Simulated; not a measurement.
System: In-vacancy pair (In on one host Al site, one Al site vacant) in wurtzite AlN (charge state -3). The step: the In atom itself jumps into the vacancy (In-vacancy distance between ideal sites 3.09 Å throughout); the atom moves 2.68 Å along (-0.30, 0.29, 0.43) of the unit cell; the moving atom starts with neighbours N at 2.07, N at 2.11, 2 N at 2.18 Å and ends with N at 2.00, 2 N at 2.10, N at 2.24 Å. A PBE band (plane-wave PAW, the Γ point alone, 72 host sites, 32 SCF runs with any check of the saddle's order, static, no finite-size correction) gives a forward barrier of 1.10 eV. The saddle point's order was not checked, and it lies on a symmetry element of the cell, where a band can be held. The charge state is imposed; whether it is stable for some Fermi level was not computed. Forms of the defect that were not tried may lie lower.

Single points at the band's start and saddle point can refine it. Rough cost of one point, in units of the band's mean SCF on the same machine:

```json
[
 {"Level": "PBE, a 2×2×2 k-point mesh shifted by half a step along c", "Cost of one point": "about 6"},
 {"Level": "r2SCAN at 500 eV, the Γ point alone", "Cost of one point": "about 4"}
]
```

Task: Which of these move the barrier by more than 0.1 eV, and how far does each move it?

Result: PBE, a 2×2×2 k-point mesh shifted by half a step along c: +0.04 eV; r2SCAN at 500 eV, the Γ point alone: +0.12 eV. Each functional is compared with PBE at the same k-points.

The program is a quantum-chemistry and plane-wave code.
